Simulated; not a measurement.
This concerns the formation energy of B25N (P4₂/nnm) from the elements. Reaction: 25 B (R-3m) + 1/2 N2 (gas) → B25N (P4₂/nnm). Negative: the products are lower in energy. The value is per atom of the solid.

B25N (P4₂/nnm), 52 atoms in the cell; this is a cell whose start was taken from, or built on, an entry of a structure database, and that this text hasn't matched to a measured one, k-point mesh 4×4×7 on the run's own vectors.
```
CELL_PARAMETERS angstrom
      8.83957     0.00000     0.00000
      0.00000     8.83957     0.00000
      0.00000     0.00000     4.99502
ATOMIC_POSITIONS crystal
  B  0.32822 0.08388 0.40547
  B  0.41612 0.82822 0.90547
  B  0.67178 0.91612 0.40547
  B  0.58388 0.17178 0.90547
  B  0.32822 0.91612 0.59453
  B  0.41612 0.17178 0.09453
  B  0.67178 0.08388 0.59453
  B  0.58388 0.82822 0.09453
  B  0.17178 0.41612 0.09453
  B  0.08388 0.67178 0.59453
  B  0.82822 0.58388 0.09453
  B  0.91612 0.32822 0.59453
  B  0.17178 0.58388 0.90547
  B  0.08388 0.32822 0.40547
  B  0.82822 0.41612 0.90547
  B  0.91612 0.67178 0.40547
  B  0.22946 0.08317 0.09321
  B  0.41683 0.72946 0.59321
  B  0.77054 0.91683 0.09321
  B  0.58317 0.27054 0.59321
  B  0.22946 0.91683 0.90679
  B  0.41683 0.27054 0.40679
  B  0.77054 0.08317 0.90679
  B  0.58317 0.72946 0.40679
  B  0.27054 0.41683 0.40679
  B  0.08317 0.77054 0.90679
  B  0.72946 0.58317 0.40679
  B  0.91683 0.22946 0.90679
  B  0.27054 0.58317 0.59321
  B  0.08317 0.22946 0.09321
  B  0.72946 0.41683 0.59321
  B  0.91683 0.77054 0.09321
  B  0.13169 0.13169 0.39548
  B  0.36831 0.63169 0.89548
  B  0.86831 0.86831 0.39548
  B  0.63169 0.36831 0.89548
  B  0.13169 0.86831 0.60452
  B  0.36831 0.36831 0.10452
  B  0.86831 0.13169 0.60452
  B  0.63169 0.63169 0.10452
  B  0.24772 0.24772 0.58005
  B  0.25228 0.74772 0.08005
  B  0.75228 0.75228 0.58005
  B  0.74772 0.25228 0.08005
  B  0.24772 0.75228 0.41995
  B  0.25228 0.25228 0.91995
  B  0.75228 0.24772 0.41995
  B  0.74772 0.74772 0.91995
  B  0.00000 0.00000 0.50000
  B  0.50000 0.50000 0.00000
  N  0.00000 0.00000 0.00000
  N  0.50000 0.50000 0.50000
```

B (R-3m), 12 atoms in the cell, k-point mesh 8×8×8 on the run's own vectors. Conventional cell: a = b = 4.8984 Å, c = 12.5457 Å, α = β = 90.00°, γ = 120.00°.

An isolated N2 molecule (singlet) in a box of 11 × 11 × 13 Å.

Computed with an electronic-structure code (plane waves, PAW), its PAW set soft_1, cutoff 420 eV, 500 eV for r2SCAN. The structures are at rest with PBE; other levels are single points on them. Neutral cells; Fermi-Dirac smearing of at most 0.05 eV in the solids, energies taken to zero width. The lattices are those relaxed with PBE, so at other levels the solids can be strained, which adds to the spread. Larger cells are relaxed from a start prepared with the learned potential CHGNet, on a coarser mesh till forces fall under 0.03 eV/Å, which some starts already meet. A dispersion term (D3(BJ), or D4 for r2SCAN) was computed beside these levels and is taken off wherever the name lacks it. Space groups of crystals are read within 0.01 Å. Nuclei at rest; no vibrational terms. The structures are the rest points that the relaxations reached, not proven lowest.

Q: What is the computed value (PBE)?

A: 0.26 eV/atom, for 25 B (R-3m) + 1/2 N2 (gas) → B25N (P4₂/nnm).

Q: What do the other levels give, and how wide is the spread?

A: 
```csv
Method,value (eV/atom),less PBE
r2SCAN,0.27,0.01
```

The levels shown span only 0.01 eV/atom, too little to tell them apart.

The program is an electronic-structure code.
